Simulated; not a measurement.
# Ge2Sb2Te5: isotropic strain +0.62 %

The reference is Ge2Sb2Te5 (space group P-3m1, No. 164; a = 4.2236 Å, c = 16.8718 Å).

One thing is altered: an isotropic linear strain of +0.62 %, atoms relaxed at fixed cell.

Computed with plane-wave PAW DFT at the PBEsol level (unnamed code 420 eV), scalar-relativistic without spin-orbit coupling, earlier PAW set. k-mesh 9×9×2 (Γ-centred); smearing 0.05 eV (Fermi–Dirac).

The space group is still P-3m1 (No. 164) and the shortest interatomic distance goes up by 1.4 pm (294.8 pm → 296.2 pm). The energy grows by 1.2 meV/atom and the pressure (mean of the normal stresses, compression positive) goes from zero to -0.72 GPa. The band gap grows by 0.08 eV, from 0.14 eV to 0.22 eV and the gap stays indirect, Γ → K–Γ (88 % along), though without strain the direct gap at Γ is almost as small. The smallest direct gap increases by 0.106 eV, from 0.15 eV to 0.25 eV and the width of the top valence band decreases by 0.17 eV to 1.24 eV. The valence-band top at Γ (three highest levels, from the VBM) becomes 0.00, -0.79, -1.08 eV (base: 0.00, -0.85, -1.13 eV) and the largest internal atomic displacement amounts to 0.045 Å.

Spin-orbit coupling, missing from the scalar runs, can matter with Sb and Te. No phonon test of stability was made. The zero or small gap of Ge2Sb2Te5 can change with the level of theory.
